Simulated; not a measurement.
# FePt: response to strain

Base system: FePt (space group P4/mmm, No. 123; a = 2.731 Å, c = 3.763 Å; ferromagnetic; relaxed with 0.1 eV smearing). Axes: x, y, z lie along a, b, c of the conventional cell.

Strains are applied to the cell and any free atomic positions relax; under biaxial strain the out-of-plane vector relaxes too.

All numbers come from DFT with PBE, PAW potentials and a 420 eV plane-wave cutoff, no SOC.

Notes on the quantities. pressure: mean of the normal stresses, compression positive.

```tsv
variant	pressure	largest site moment	shortest interatomic distance
base	0.0 GPa	2.99 μB	2.696 Å
biaxial strain −2.46 %, plane normal [001], relaxed out of plane	5.7 GPa	2.91 μB	2.664 Å
biaxial strain −1.93 %, plane normal [001], relaxed out of plane	4.3 GPa	2.93 μB	2.679 Å
biaxial strain +0.26 %, plane normal [001], relaxed out of plane	-0.5 GPa	3.00 μB	2.696 Å
biaxial strain +1.63 %, plane normal [001], relaxed out of plane	-2.7 GPa	3.04 μB	2.697 Å
biaxial strain +3.12 %, plane normal [001], relaxed out of plane	-4.7 GPa	3.07 μB	2.697 Å
isotropic strain +0.28 %	-1.6 GPa	3.00 μB	2.704 Å
isotropic strain +1.18 %	-6.4 GPa	3.05 μB	2.728 Å
tensor shear ε_yz = +2.97 %	0.9 GPa	2.98 μB	2.640 Å
tensor shear ε_xz = +0.96 %	0.1 GPa	2.99 μB	2.678 Å
```

Other magnetic orders, which the real material may have, were not ruled out. Stability against distortions was not tested.
